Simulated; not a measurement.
Step 8 of a relaxation of a melt-quenched model of amorphous Ta₂₈B₈N₁₄. It is a model cell: composition and starting density were chosen by hand, and all elements were melted together.

```yaml
crystal:
  lattice:
    - [8.58748, 0.04367, -0.05625]
    - [0.04367, 8.71073, 0.11587]
    - [-0.05625, 0.11587, 8.62849]
  atoms:
    - { symbol: Ta, position: [0.02365, 0.24373, 0.05125] }
    - { symbol: Ta, position: [0.26268, 0.70903, 0.50889] }
    - { symbol: Ta, position: [0.74735, 0.49270, 0.01706] }
    - { symbol: Ta, position: [0.43895, 0.09452, 0.37842] }
    - { symbol: Ta, position: [0.76861, 0.03182, 0.50654] }
    - { symbol: Ta, position: [0.32196, 0.75039, 0.84390] }
    - { symbol: Ta, position: [0.50445, 0.01541, 0.70239] }
    - { symbol: Ta, position: [0.05859, 0.53978, 0.21301] }
    - { symbol: Ta, position: [0.99662, 0.70644, 0.97046] }
    - { symbol: Ta, position: [0.91228, 0.71347, 0.43917] }
    - { symbol: Ta, position: [0.34847, 0.40241, 0.47298] }
    - { symbol: Ta, position: [0.89507, 0.95541, 0.19781] }
    - { symbol: Ta, position: [0.22912, 0.93526, 0.12961] }
    - { symbol: Ta, position: [0.94554, 0.85316, 0.71922] }
    - { symbol: Ta, position: [0.40311, 0.54490, 0.13924] }
    - { symbol: Ta, position: [0.98100, 0.28586, 0.39483] }
    - { symbol: Ta, position: [0.61510, 0.68898, 0.64316] }
    - { symbol: Ta, position: [0.21059, 0.44642, 0.81549] }
    - { symbol: Ta, position: [0.59392, 0.80132, 0.30101] }
    - { symbol: Ta, position: [0.64704, 0.82215, 0.96563] }
    - { symbol: Ta, position: [0.90089, 0.49002, 0.69755] }
    - { symbol: Ta, position: [0.68522, 0.19400, 0.17228] }
    - { symbol: Ta, position: [0.37706, 0.23356, 0.04455] }
    - { symbol: Ta, position: [0.10056, 0.98924, 0.45865] }
    - { symbol: Ta, position: [0.67422, 0.45371, 0.38988] }
    - { symbol: Ta, position: [0.80903, 0.13876, 0.84109] }
    - { symbol: Ta, position: [0.19160, 0.09243, 0.79362] }
    - { symbol: Ta, position: [0.56010, 0.34654, 0.73241] }
    - { symbol: B, position: [0.09982, 0.50661, 0.49554] }
    - { symbol: B, position: [0.50127, 0.99679, 0.12434] }
    - { symbol: B, position: [0.40655, 0.98093, 0.94171] }
    - { symbol: B, position: [0.57894, 0.08506, 0.95025] }
    - { symbol: B, position: [0.97050, 0.19705, 0.63890] }
    - { symbol: B, position: [0.81363, 0.70143, 0.17679] }
    - { symbol: B, position: [0.78383, 0.28486, 0.58124] }
    - { symbol: B, position: [0.00411, 0.97757, 0.95247] }
    - { symbol: N, position: [0.02433, 0.27746, 0.79144] }
    - { symbol: N, position: [0.39364, 0.20274, 0.60610] }
    - { symbol: N, position: [0.46621, 0.60951, 0.38216] }
    - { symbol: N, position: [0.29442, 0.89951, 0.35745] }
    - { symbol: N, position: [0.56082, 0.90780, 0.50355] }
    - { symbol: N, position: [0.08855, 0.11563, 0.24767] }
    - { symbol: N, position: [0.39307, 0.55550, 0.69146] }
    - { symbol: N, position: [0.85296, 0.37668, 0.20473] }
    - { symbol: N, position: [0.20807, 0.88847, 0.66576] }
    - { symbol: N, position: [0.20903, 0.41012, 0.06302] }
    - { symbol: N, position: [0.46435, 0.31857, 0.27269] }
    - { symbol: N, position: [0.53594, 0.40066, 0.98348] }
    - { symbol: N, position: [0.78207, 0.67162, 0.82548] }
    - { symbol: N, position: [0.22283, 0.70664, 0.08208] }
```

All values below come from PBE, scalar-relativistic without spin-orbit coupling (plane waves to 420 eV, PAW). Sampling: one k-point at (1/4, 1/4, 1/4); Fermi-Dirac width 0.1 eV; no spin polarisation.

Question: What forces act on the atoms?

Answer: 
```
atom     Fx     Fy     Fz
----  -----  -----  -----
Ta1    0.06   0.02   0.16
Ta2   -0.01  -0.01   0.07
Ta3   -0.13   0.11  -0.06
Ta4   -0.09  -0.16   0.05
Ta5    0.12   0.00   0.01
Ta6   -0.02   0.08  -0.03
Ta7    0.37   0.07   0.14
Ta8   -0.01   0.02  -0.03
Ta9    0.03  -0.14   0.18
Ta10  -0.11  -0.05   0.04
Ta11  -0.10   0.01   0.01
Ta12  -0.06   0.10  -0.08
Ta13  -0.11   0.00   0.10
Ta14  -0.24   0.13  -0.19
Ta15  -0.06   0.16   0.02
Ta16   0.08   0.14   0.06
Ta17  -0.13   0.08  -0.02
Ta18   0.14  -0.04  -0.10
Ta19  -0.03  -0.12  -0.19
Ta20  -0.18   0.04   0.03
Ta21  -0.11   0.02   0.04
Ta22   0.06  -0.14   0.00
Ta23   0.19  -0.01  -0.10
Ta24   0.19   0.35   0.25
Ta25   0.08  -0.03  -0.02
Ta26  -0.03   0.01  -0.03
Ta27  -0.10  -0.14  -0.01
Ta28  -0.02   0.07  -0.12
B29    0.01   0.00  -0.09
B30    0.00   0.12   0.01
B31    0.01   0.02  -0.03
B32    0.06  -0.09   0.04
B33   -0.02  -0.06  -0.02
B34   -0.02  -0.14   0.02
B35    0.01  -0.01  -0.02
B36    0.22   0.01   0.01
N37   -0.11  -0.07   0.01
N38   -0.16  -0.19  -0.08
N39   -0.01  -0.06   0.02
N40    0.17  -0.13  -0.03
N41   -0.04   0.13   0.03
N42   -0.03   0.03  -0.18
N43    0.02   0.01   0.02
N44   -0.02  -0.01  -0.02
N45    0.03  -0.06   0.02
N46   -0.11  -0.08  -0.09
N47    0.07   0.04   0.07
N48   -0.01   0.01   0.02
N49    0.09  -0.01   0.08
N50    0.07  -0.04   0.03
```
(forces in eV/Å)
